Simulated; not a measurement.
Take Ge (space group I4/mmm, No. 139; a = 7.0514 Å, c = 4.0729 Å; a hypothetical phase, not in the database extracts checked) as the base.

(Cell as relaxed with PBE.)

Levels (PAW): PBE (420 eV, scalar-relativistic without spin-orbit coupling); PBEsol (420 eV, no spin-orbit coupling).

Each level relaxes its own structure.

| base | PBE | PBEsol |
|---|---|---|
| volume per atom | 25.31 Å³ | 24.21 Å³ |
| lattice parameter a | 7.051 Å | 6.948 Å |
| band gap | zero | zero |

Perturbation: cell and atoms relaxed at a pressure of 0.7 GPa.

```json
[
 {"quantity": "lattice parameter a", "PBE": "7.020 Å", "PBEsol": "___"},
 {"quantity": "c/a ratio", "PBE": "0.578", "PBEsol": "___"}
]
```

### Question
Given the PBE results, estimate those of PBEsol.

### Answer

- lattice parameter a, PBEsol: 6.921 Å
- c/a ratio, PBEsol: 0.578

PBE's lattice parameter a lies 0.099 Å above PBEsol's (1.4 %); the two agree on the c/a ratio. Neither level is exact; PBEsol is the comparison here, not a measurement.

The k-meshes differ: 9×9×9 for PBE, which is rather coarse for a gapless crystal, and 13×13×13 for PBEsol. Load acts through the strain it causes; cell and atoms are relaxed under it. Whether these cells are dynamically stable was not tested.
